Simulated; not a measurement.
Alloy series in CdS

The parent structure is CdS in the wurtzite structure (space group P6_3mc, No. 186).

```xyz
4
Lattice="4.1962 0.0000 0.0000 -2.0981 3.6340 0.0000 0.0000 0.0000 6.8295" Properties=species:S:1:pos:R:3 pbc="T T T"
Cd     0.0000     2.4227     6.8238
Cd     2.0981     1.2113     3.4091
S      0.0000     2.4227     2.5654
S      2.0981     1.2113     5.9802
```

The other end (x = 1) is ZnS in the wurtzite structure (space group P6_3mc, No. 186): 20.18 Å³/atom, gap 2.08 eV.

Zn replaces a fraction x of Cd; each row is one arrangement (x, atoms in the cell, starting space group or random), fully relaxed.

Method: PBE, PAW, cutoff 420 eV, no spin-orbit coupling.

Candidates:
(a) x(Zn) = 0.833, 12 atoms, R3
(b) x(Zn) = 0.75, 8 atoms, P3m1
(c) x(Zn) = 0.333, 12 atoms, R3
(d) x(Zn) = 0.5, 12 atoms, Cm (arrangement B)
(e) x(Zn) = 0.333, 12 atoms, Cm

Before the change:

```
Item        Value
--------  -------
Band gap  1.11 eV
```

Q: Order them by band gap, lowest first.

A: (e) x(Zn) = 0.333, 12 atoms, Cm (1.25 eV), (c) x(Zn) = 0.333, 12 atoms, R3 (1.27 eV), (d) x(Zn) = 0.5, 12 atoms, Cm (arrangement B) (1.40 eV), (b) x(Zn) = 0.75, 8 atoms, P3m1 (1.53 eV), (a) x(Zn) = 0.833, 12 atoms, R3 (1.83 eV)

Each cell is one ordered arrangement of few atoms, which overstates ordering effects compared with a random alloy. Whether these cells are dynamically stable was not tested.
